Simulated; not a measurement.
For BaS3 (P-42₁m, No. 113), PBEsol (PAW) gives:

| Item | Value |
|---|---|
| lattice parameter a | 6.792 Å |
| lattice parameter c | 4.100 Å |
| cohesive energy | 4.22 eV/atom |

Q: What does Hartree–Fock (plane waves, PAW) give for the same quantities?

A: 
- lattice constant a: 7.208 Å (grows by 6.1 %)
- lattice parameter c: 4.465 Å (increases by 8.9 %)
- cohesive energy: 2.39 eV/atom (falls by 1.83 eV/atom)

Changes are worked out from the printed values.

Unless a cell is named, each level is at its own relaxed cell (PBEsol 23.64, Hartree–Fock 29.00 Å³/atom).

The program's density-functional and Hartree–Fock values are scalar-relativistic unless marked +SOC, with PAW data made under PBE.
